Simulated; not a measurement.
Output of an unnamed-code run (abridged):

```
WARN the atoms were moved onto the symmetric positions of the space group found under crystal.symmetry.tolerance 1.0e-5 (fractional …
WARN basis.ecutwfc = 420 eV, the default
WARN dft: RAYON_NUM_THREADS=1 ignored (pool sized by the plan → 1); use --threads N
Pseudopotentials: kind: paw
Pseudopotential: Mn, paw, valence charge 15
Pseudopotential: Sn, paw, valence charge 14
Crystal: 8 atoms, lattice volume = 128.407 Å³
Basis set: ecut = 420 eV, 2535 PW (Γ), exchange–correlation on 80×80×64 points (8 copies of the dense FFT grid, shifted against one another)
Bands: 86, of which v1, the nominal top of the filled ones, is band 59 counted from 1 (58 counted from 0)
Symmetry: 24 space group operations
Space group: P63/mmc (ITA 194), of the structure as read, at distance tolerance 5.0e-5 Å
Magnetic group: BNS 194.263 (UNI 1493), of the structure as read, at distance tolerance 5.0e-5 Å
k-points: 15 of 125
Initial density: superposition of atomic densities (chi_scale 0.1, normalization cell)
Starting moments: Σ|m| = 24 μB on 6 of 8 sites
Initial wavefunctions: pseudopotential atomic-orbital guess
Eigensolver: davidson
Functional: x = pbe(κ = 0.804, μ = 0.2195149727645171), c = pbe(β = 0.06672455060314922)
iter 1 solved again at ethr=1.46e-3 eV; its pass at ethr=3.10e-3 eV (dr2=1.72e0 eV) is discarded
SCF iter   1: F=—  HF=-35437.452824 eV  |F-HF|=—  |Δ(HF+E_count)|=         —  Δρ=5.63e-2 (↑5.63e-2 ↓4.07e-2)  dr2=1.73e0  dr2_m=2.55e0  M=18.950 μB ∫|m|=19.666 μB  β_m=0.30  ethr=1.46e-3  ⟨swp⟩=1.5  Hψ=12469  notcnv=0
Mixer restart at iter 1: flushing history
all-band conjugate gradients solve this SCF's bands
preconditioner: auto → Kerker (q_TF=auto, 2.690 Å⁻¹)
spin=Collinear: Kerker preconditioning applied to the charge; magnetization (m = ρ↑ − ρ↓) channel mixes plain (no charge-response kernel on spin).
SCF iter   2: F=—  HF=-35437.482472 eV  |F-HF|=—  |Δ(HF+E_count)|=   2.96e-2  Δρ=2.87e-2 (↑2.32e-2 ↓2.87e-2)  dr2=1.10e0  dr2_m=6.74e-1  M=19.398 μB ∫|m|=20.201 μB  β_m=0.45  ethr=1.46e-3  ⟨swp⟩=2.0  Hψ=3306  notcnv=0
   [... lines left out ...]
SCF iter  12: F=—  HF=-35439.676018 eV  |F-HF|=—  |Δ(HF+E_count)|=   5.70e-5  S|Δr|=    0.00e0  Δρ=2.67e-4 (↑2.67e-4 ↓6.78e-5)  dr2=6.39e-5  dr2_m=2.30e-5  M=19.091 μB ∫|m|=20.122 μB  β_m=0.75  ethr=1.50e-8  ⟨swp⟩=2.0  Hψ=4119  notcnv=0  defer=304
SCF iter  13: F=—  HF=-35439.676008 eV  |F-HF|=—  |Δ(HF+E_count)|=   1.07e-5  S|Δr|=    0.00e0  Δρ=2.65e-5 (↑1.20e-5 ↓2.65e-5)  dr2=1.27e-6  dr2_m=2.84e-7  M=19.092 μB ∫|m|=20.123 μB  β_m=0.75  ethr=1.50e-8  ⟨swp⟩=2.0  Hψ=3992  notcnv=0  defer=304
SCF iter  14: F=—  HF=-35439.676008 eV  |F-HF|=—  |Δ(HF+E_count)|=   6.74e-8  S|Δr|=    0.00e0  Δρ=8.25e-6 (↑6.27e-6 ↓8.25e-6)  dr2=2.77e-7  dr2_m=3.47e-8  M=19.093 μB ∫|m|=20.124 μB  β_m=0.88  ethr=1.07e-9  ⟨swp⟩=2.0  Hψ=2833  notcnv=0  defer=304
SCF iter  15: F=-35439.676008 eV  HF=-35439.676008 eV  |F-HF|=2.37e-8  |Δ(HF+E_count)|=   5.41e-9  S|Δr|=    0.00e0  Δρ=2.64e-6 (↑2.64e-6 ↓1.29e-6)  dr2=2.61e-8  dr2_m=1.03e-9  M=19.093 μB ∫|m|=20.124 μB  ethr=8.47e-11  ⟨swp⟩=10.6  Hψ=11448  notcnv=0
SCF 1 converged in 15 iterations: F = -35439.676008 eV  dr2 = 2.61e-8
WARN: an SCF from ferrimagnetic starting moments (4.00, 4.00, 4.00, 4.00, -4.00, -4.00, 0.00, 0.00 Bohr magnetons, atom by atom) was not made, by what the run …
Stability not checked (fill_not_monotonic)
SCF converged after 15 iterations
Magnetization: 19.0929 μB (68.5465 up, 49.4535 down)
Absolute magnetization: 20.1342 μB (∫|ρ↑−ρ↓|, with the PAW one-centre terms)
Spin contamination: 0.4156 ħ² per cell (⟨S²⟩ above its minimum at these occupations)
Per-site moments (μB) at R_I (Å): [(3.1818744691939185, 1.1399922268905711), (3.181874469193919, 1.1399922268905711), (3.1818744691939207, 1.1399922268905711), (3.1818744691939203, 1.1399922268905711), (3.1818744691939207, 1.1399922268905711), [...]
Free energy (F): -35439.676008 eV
Harris-Foulkes:  -35439.676008 eV  (|F-HF|=2.37e-8)
Internal energy: -35439.699966 eV  (E = F + TS)
E sigma→0 (E₀):  -35439.681997 eV
Entropy (-TS):   0.023958 eV (2.995 meV/atom)
Fermi energy:    14.837186 eV
--- Per-component energies (eV) ---
  E_band       = -1461.969056
  E_kinetic    = 2196.310236
  E_local      = -12884.788846  (includes V_loc(G=0)·N_el)
  E_nonlocal   = 1417.953331
  E_hartree    = 5707.011043
  E_xc         = -1438.947272
  E_vxc        = -1054.996232  (∫ρ·V_xc dr)
  E_paw        = -16102.886212  (= ΣΔE_a)
  E_vpaw       = -2550.483982  (= ΣTr[D̂ρ^β])
   [... lines left out ...]
  max |Σ_I F_I| component: 2.62e-17 eV/Å
--- Stress (GPa, compression-positive) ---
       -4.932099       0.000000       0.000000
        0.000000      -4.932099       0.000000
        0.000000       0.000000      -4.998118
  P = ⅓ Tr σ = -4.9541 GPa (-49.541 kbar)
  The stress holds the Pulay correction. Without it, at fixed plane waves, as pw.x and ABINIT print it: P = -5.0234 GPa
--- Band table (eV; the first three rows and the last of 30) ---
  k-point 0 ↑: bands = ["-65.6253", "-65.6057", "-65.6057", "-65.6028", "-65.5946", "-65.5946", "-34.4541", "-34.4451", "-34.4451", "-34.4251", "-34.4251", "-34.4045", "-34.4013", "-34.4013", "-34.3946", "-34.3617", "-34.3534", "-34.3275", [...]
  k-point 1 ↑: bands = ["-65.6231", "-65.6050", "-65.6046", "-65.6046", "-65.5957", "-65.5957", "-34.4555", "-34.4555", "-34.4438", "-34.4347", "-34.4347", "-34.3996", "-34.3954", "-34.3819", "-34.3819", "-34.3609", "-34.3582", "-34.3267", [...]
  k-point 2 ↑: bands = ["-65.6175", "-65.6106", "-65.6018", "-65.6018", "-65.5984", "-65.5984", "-34.4613", "-34.4613", "-34.4521", "-34.4521", "-34.4197", "-34.4009", "-34.3868", "-34.3711", "-34.3557", "-34.3524", "-34.3524", "-34.3379", [...]
  k-point 14 ↓: bands = ["-62.1753", "-62.1682", "-62.1661", "-62.1651", "-62.1608", "-62.1592", "-31.0771", "-31.0698", "-31.0626", "-31.0541", "-31.0441", "-31.0365", "-31.0067", "-30.9945", "-30.9759", "-30.9643", "-30.9617", "-30.9615", [...]
```

The structure:

```xyz
8
Lattice="5.6889 0.0000 0.0000 -2.8445 4.9267 0.0000 0.0000 0.0000 4.5814" Properties=species:S:1:pos:R:3 pbc="T T T"
Mn     2.8445     3.3312     3.4361
Mn     0.0000     1.5956     1.1454
Mn    -1.4626     4.1290     1.1454
Mn     4.3071     0.7978     3.4361
Mn     1.3818     0.7978     3.4361
Mn     1.4626     4.1290     1.1454
Sn     2.8445     1.6422     1.1454
Sn     0.0000     3.2845     3.4361
```
Moments meant for the start (each program seeds them in its own way; μB, in the order of the atoms Mn Mn Mn Mn Mn Mn Sn Sn): 4.0 4.0 4.0 4.0 4.0 4.0 0.0 0.0.

Question: Write an input that gives this output.

Answer: Other spellings and defaults could give the same log, and not every line can be read from it. The input that was run (DFT, PBE, plane waves, default PAW files):

Unnamed-code input:
```yaml
# Mn3Sn
crystal:
  lattice:
    - [5.68891400, 0.00000000, 0.00000000]
    - [-2.84445700, 4.92674400, 0.00000000]
    - [0.00000000, 0.00000000, 4.58141600]
  atoms:
    - { symbol: Mn, position: [0.83807000, 0.67614000, 0.75000000], spin: 4.0 }
    - { symbol: Mn, position: [0.16193000, 0.32386000, 0.25000000], spin: 4.0 }
    - { symbol: Mn, position: [0.16193000, 0.83807000, 0.25000000], spin: 4.0 }
    - { symbol: Mn, position: [0.83807000, 0.16193000, 0.75000000], spin: 4.0 }
    - { symbol: Mn, position: [0.32386000, 0.16193000, 0.75000000], spin: 4.0 }
    - { symbol: Mn, position: [0.67614000, 0.83807000, 0.25000000], spin: 4.0 }
    - { symbol: Sn, position: [0.66666700, 0.33333300, 0.25000000] }
    - { symbol: Sn, position: [0.33333300, 0.66666700, 0.75000000] }
kpoints:
  mp_grid: { grid: [5, 5, 5] }
hamiltonian:
  xc: pbe
  pseudopotentials: { kind: paw }
magnetization:
  spin_polarized: true
scf:
  occupations: { method: methfessel_paxton, width: 0.0147 Ry }
output:
  forces: true
  eigenvalues: true
  stress: true
```

The starting cell comes from a database of computed structures (which also holds hypothetical and non-ambient phases and stackings), without a prior relaxation at this level. Its lattice was rescaled by a random factor within 2.5 % of one. The magnetic order is the one reached from the typed start; others were not searched systematically. The program warned that, by what it read of turns of the moments, another magnetic order lies lower. With a pressure of about -5 GPa the cell is away from its equilibrium volume at this level. The unnamed code's pressure includes its estimate of the finite-basis (Pulay) stress.

The unnamed code is a program for electronic structure.
